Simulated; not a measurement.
# Pressure series in WO2

Consider WO2 in the rutile structure (space group P4_2/mnm, No. 136; a = 4.9549 Å, c = 2.6710 Å).

Cell and atoms are relaxed at each pressure.

Computed with an electronic-structure code, PBEsol, PAW, cutoff 420 eV, scalar-relativistic without spin-orbit coupling.

```
pressure (GPa)  volume per atom (Å³/atom)
--------------  -------------------------
-1                                 10.965
0                                  10.929
0.3                                10.919
0.7                                10.905
1.5                                10.878
3                                  10.827
5                                  10.762
7.5                                     ?
10                                 10.607
```

Question: Fit the third-order Birch–Murnaghan form P(V) = (3B₀/2)[(V₀/V)^(7/3) − (V₀/V)^(5/3)]·[1 + (3/4)(B₀′ − 4)((V₀/V)^(2/3) − 1)] (squares taken in P) to the rows shown and predict the withheld row.

Answer: Least squares on the printed values gives V₀ = 10.929 Å³/atom, B₀ = 313 GPa, B₀′ = 4.4; this predicts 10.683 Å³/atom, and the run gives 10.683 Å³/atom, in agreement.

Load acts through the strain it causes; cell and atoms are relaxed under it. Stability against distortions was not tested. No other phases were tried under pressure. No Hubbard U is applied, and correlation can decide whether such a compound is a metal. WO2 at ambient conditions is a monoclinic distortion of rutile (also P2_1/c) with paired W atoms, which needs a larger cell and was not run here. The base started from a different, six-atom P2_1/c cell and relaxed to undistorted rutile, P4_2/mnm, at this level. All final runs are without spin polarisation.
